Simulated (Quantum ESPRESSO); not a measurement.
Quantum ESPRESSO 7.5, DFT, PBE, plane waves, PseudoDojo 0.5 standard norm-conserving PBE (local tails restored to the Coulomb form): fcc Ni, 1 atom, spin-polarised from a ferromagnetic start (nspin = 2, starting_magnetization 0.1 on Ni). Basis and mesh were picked for this test and aren't claimed converged.

| Item | Result |
|---|---|
| cell | 2.49, 2.49, 2.49 Å; 60, 60, 60° |
| task | scf |
| k mesh | 15×15×15 |
| ecutwfc | 98 Ry |
| ecutrho | 392 Ry |
| occupations | smearing |
| smearing | mv |
| degauss | 0.02 Ry |
| conv_thr | 1e-09 Ry |
| tprnfor | true |
| tstress | false |
| diagonalization | david (default) |
| mixing_mode | plain (default) |
| mixing_beta | 0.7 (default) |
| mixing_ndim | 8 (default) |
| k-points computed (for each spin) | 120 |
| bands | 13 |
| electrons | 18 |
| G-vectors of the density | 9721 |
| FFT grid | 30×30×30 |
| symmetry operations | 48 |

Machine: one whole node, Intel Xeon 6 (Granite Rapids), 96 cores on 1 socket, 2 hardware threads a core, 3 L3 cache groups, 3 NUMA nodes.

Wall times, medians of two to five repeats, each run alone on the node (launch to exit). Unless noted, each process is bound to its own block of adjacent cores. The build: conda-forge: Open MPI 5.0, OpenMP, OpenBLAS 0.3.34 (pthreads), FFTW, ScaLAPACK, ELPA; another build can shift the numbers. Scratch files lie in a memory file system.

All on 48 ranks. The candidates, on 48 cores each, agree within 1.0 meV/atom in energy, 0.020 μB/atom in absolute magnetization:
A. -nk 48
B. -nk left out (the program takes 4)
C. -nk 3
D. -nk 8
E. -nk 2
F. -nk 4

Problem. Which of these settings finishes first?

Solution. A and D, at 1.8 s, level within 8 % or the scatter of repeats. At the other end E takes 2.2× as long.

```csv
candidate,wall time,repeats,SCF iterations
A,1.8 s,3 runs within 2 %,9
D,1.8 s,3 runs within 6 %,9
B,2.4 s,3 runs within 2 %,9
F,2.4 s,3 runs within 5 %,9
C,2.7 s,3 runs within 1 %,9
E,4.0 s,3 runs within 2 %,9
```

From the slowest to the fastest: The largest move is in FFTs of H·ψ (vloc_psi): 1.6 s to 0.37 s. Launch, exit and the like take 0.65 s of the 1.8 s.
